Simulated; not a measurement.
An input (plane-wave PAW DFT at the r2SCAN level (500 eV), no spin-orbit coupling):

Input:
```yaml
crystal:
  lattice:
    - [3.8232411217, 0, 0]
    - [1.9116205609, 3.3110239362, 0]
    - [0, 0, 6.5216624677]
  atoms:
    - { symbol: Ge, position: [0.6666666667, 0.6666666667, 0.9995559198] }
    - { symbol: Ge, position: [0.3333333333, 0.3333333333, 0.4995559198] }
    - { symbol: Si, position: [0.6666666667, 0.6666666667, 0.6256440802] }
    - { symbol: Si, position: [0.3333333333, 0.3333333333, 0.1256440802] }
basis: { ecutwfc: 500, ecutrho_ratio: 4, xc_grid: 4, fft_grid_basis: typed }
kpoints: { mp_grid: { grid: [10, 10, 5] } }
hamiltonian:
  xc: r2scan
  dispersion: none
  pseudopotentials: { kind: paw }
scf: { occupations: { method: fermi_dirac, width: 0.05 } }
relax: { f_tol: 0.005, max_steps: 50, cell: { stress_tol: 0.01, fix: [a, b, gamma] } }
output: { forces: true, stress: true }
checkpoint: { write: state.ck, write_every: 1000 }
```

Problem. Which set-up lines will the program print for symmetry, k-points, plane waves at Γ and bands?

Solution. Space group P63mc (ITA 186) with 12 operations, k-points 42 of 500, 2057 plane waves at Γ, 22 bands.

Problem. And the final pressure?

Solution. 3.25 GPa (compression positive).

Relaxations can't break the symmetry they start with, and stability was not tested.
